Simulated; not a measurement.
One structure in several materials: (11-20) film, 10 layers, bare. Model cells with vacuum, each cut from its own PBE crystal and relaxed in the symmetry of the start; in-plane lattice held, smallest surface cell. Spin was allowed only where a name says so.

Candidates: GaN (wurtzite); AlN (wurtzite); BN (wurtzite, the less common polytype); SiC (wurtzite, 2H). No spin-orbit coupling.

Task: Put the candidates in order of gap, lowest first, for PBE.

Result: GaN (wurtzite) (1.7 eV), SiC (wurtzite, 2H) (1.8 eV), AlN (wurtzite) (3.2 eV), BN (wurtzite, the less common polytype) (4.0 eV)
